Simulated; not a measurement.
Consider P (space group Cmce, No. 64; layered, stacked along the Cartesian y axis; relaxed with 0.1 eV smearing).

```
P
1.0
    1.66147    -5.09300     0.00000
    1.66147     5.09300     0.00000
    0.00000     0.00000     4.15785
P
4
Direct
  0.89346   0.10654   0.07150
  0.10654   0.89346   0.92850
  0.39346   0.60654   0.42850
  0.60654   0.39346   0.57150
```

Cartesian axes are those of the cell as printed.

Level of theory: PBE-D3(BJ), no SOC, earlier PAW set.

Strains are applied to the cell and any free atomic positions relax.

One change was made to it. Results:

| quantity | base | after |
|---|---|---|
| energy relative to the base (free energy F) | 0 meV/atom | +0.9 meV/atom |
| largest internal atomic displacement | – | 0.014 Å |

What was done to the base?
(A) uniaxial strain ε_zz = −1.95 %
(B) uniaxial strain ε_yy = −2.24 %
(C) isotropic strain +1.08 %

A, uniaxial strain ε_zz = −1.95 %. For comparison, the energy relative to the base in the other runs: uniaxial strain ε_yy = −2.24 % gives +2.2 meV/atom; isotropic strain +1.08 % gives +2.5 meV/atom.

Whether these cells are dynamically stable was not tested.
